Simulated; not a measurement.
## O on the 1x1 (0001) surface of WC-type MoN (cut with top plane N), one in a 1x1 cell, started at the site 'top N'

Host crystal: WC-type MoN, a metal or without a clear band gap (PBE).

These are PBE (plane waves to 420 eV, PAW) values and carry that method's errors.

Model: 8-atom slab, 8.0 Å thick at the start under the adsorbate (thin: gaps and levels are the slab's own), 12x12x1 mesh, Fermi-Dirac 0.1 eV, dipole correction, 3 atoms held, the rest relaxed; symmetry of the start imposed; spin-polarised, no spin-orbit, no U, no dispersion correction. The starting moment vanished. At the end it is bonded to N. In PBE it is, or lies within 0.03 eV of, the lowest of the starts that converged.

```json
{
  "energy of the end state, in which the adsorbate paired with a surface N atom, against ½ O2(g)": "-0.63 eV",
  "work_function_of_the_top_face": "7.42 eV",
  "change_of_the_work_function": "0.52 eV",
  "change_of_the_step_from_the_bottom_to_the_top_vacuum_level_against_the_clean_slab": "0.52 eV",
  "energy_released_by_relaxation": "1.18 eV",
  "height of the binding atom over the mean of the host atoms within 0.3 Å of the top one": "1.213 Å",
  "magnetic_moment_of_the_cell": "0.00 μB",
  "largest_move_of_a_host_atom": "0.21 Å",
  "cost": "about 2.5 core-minutes (a rough figure)"
}
```

A negative adsorption energy means that the adsorbate is more stable on the surface than in its reference.
